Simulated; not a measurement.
In a (7,4) carbon nanotube, spin-degenerate bands cross the Fermi level 2 times between Γ and the zone edge, if one neglects the small gap that curvature opens in chiral tubes of this kind. The crossings were inferred between k-points, which doesn't rule out such a gap.

The numbers are results of PBE (plane waves to 420 eV, PAW), not measurements. Mesh 1×1×6. No spin polarisation. It repeats along c; a and b span vacuum. An idealised model, rolled from the flat sheet. It keeps the symmetry and period of its start, so it need not be a minimum against all distortions.

Question: What are the conductance and the two-terminal resistance of a perfect, endless piece, with that gap neglected?

Answer: Each crossing on the half of the zone with k > 0 has a partner at −k, so it gives one mode in each direction. Counting spin there are 4 modes, each carrying e²/h = 38.74 μS. G = 4 × 38.74 = 155.0 μS and R = 1/G = 6.45 kΩ, whatever the length. Scattering by phonons, roughness and contacts can only raise R, and so does the curvature gap at low temperature when the Fermi level lies in it.
